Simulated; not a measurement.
# (Pb,Sn)Se: Pb5Sn3Se8

A 32-atom cell of (Pb,Sn)Se started in the rock salt structure, site fractions Pb 0.625, Sn 0.375, short-range order -0.02 among the nearest mixed sites (0 is random, a negative value favours unlike neighbours), space group P1 at the end.

The mixing enthalpy is taken against the end members in the rock salt type (which need not be the stable form of SnSe), relaxed in the same cell and mesh, with SnSe held in the symmetric form, which may not be a minimum.

The numbers are results of PBE (plane waves to 420 eV, PAW), not measurements. No spin–orbit coupling; with elements this heavy it can move edges by tenths of an eV. Its k-point mesh 3×3×3, Fermi–Dirac width 0.01 eV.

| Item | Value |
|---|---|
| volume per atom | 29.26 Å³ |
| Pb–Se bonds | 3.099 Å on average, from 3.071 to 3.126 (60) |
| Se–Sn bonds | 3.053 Å on average, from 3.028 to 3.087 (36) |
| mixing enthalpy per site of the mixed sublattice | 7 meV |
| departure of the mean lattice parameter from Vegard's line | under 0.15 %, inside the noise of the relaxations |
| PBE gap over the mesh and listed points off it | closed or nearly so |

```xyz
32
Lattice="-6.1609 6.1619 6.1624 6.1618 -6.1619 6.1632 6.1628 6.1637 -6.1624" Properties=species:S:1:pos:R:3 pbc="T T T"
Sn     6.1672     3.0844    -3.0764
Pb     6.1719     0.0033    -0.0017
Pb     6.1594    -3.0854     3.0785
Pb     3.0850     6.1632    -3.0833
Pb    -0.0084    -0.0069    -0.0015
Pb     3.0891     3.0895     0.0016
Pb     3.0792     0.0002     3.0915
Sn     6.1588     3.0939     3.0785
Sn     3.0656    -3.0798     6.1574
Pb    -0.0012     6.1673     0.0033
Pb     0.0035     3.0833     3.0849
Sn     3.0863     6.1626     3.0878
Sn     0.0063    -0.0098     6.1669
Sn     3.0856     3.0831     6.1573
Pb    -3.0815     6.1625     3.0727
Pb    -3.0858     3.0737     6.1641
Se     3.0438    -0.0006     6.1624
Se    -3.1188     3.0816     3.0443
Se     3.1190     6.1624     0.0370
Se     0.0396     3.0451     6.1624
Se     3.1185     3.1192     3.1193
Se    -0.0361    -0.0385     9.2074
Se    -0.0346     9.2453    -0.0006
Se     3.0807     0.0000    -0.0003
Se     0.0386     6.1991     3.0817
Se     3.0437    -3.1172     3.1195
Se     9.2429     0.0006    -0.0374
Se    -0.0366     3.0822    -0.0005
Se     3.1189     3.0823    -3.1178
Se     0.0005    -0.0393     3.1188
Se     6.2002     3.1198    -0.0001
Se     6.1623     0.0381     3.0816
```
